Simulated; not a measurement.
# Dislocation cores: SiC (zinc blende, 3C), 30 degree partial dipole on the glide set

Computed with PBE (plane waves to 420 eV, PAW).

Two lines of opposite Burgers vector (1.788 Å) along the third cell vector, in a periodic array with alternating signs; 192 atoms, 1 lattice period(s) along the line, lines started 21.457 Å apart from the isotropic elastic field, cell sheared by the plastic strain and held. Neutral cell; one period admits no reconstruction along the line. Start: start 0.1 of the period along x, slip sign +1, 1 period. k-points: Γ-centred 1×1×7 mesh; occupations: Fermi-Dirac, 0.050 eV; spin polarisation not allowed. Spin-orbit coupling is left out.

Only a few starting structures were tried, so a lower one may exist.

```json
{
  "energy over the perfect cell per length of line (core and elastic energy of this array, and the fault between the partials)": "1.031 eV/Å",
  "distance_between_the_nearest_two_lines_after_relaxation": "13.1 Å",
  "pressure_of_the_held_cell": "0.52 GPa",
  "place_of_the_lines_against_their_start": "within 1.6 Å",
  "number of neighbours within 2.258 Å": "3 for 2 atoms, 4 for 190 atoms",
  "mean C-Si distance (least to greatest)": "1.896 Å (1.809 to 1.988)",
  "electronic_character_of_the_cell": "bands cross the Fermi level"
}
```
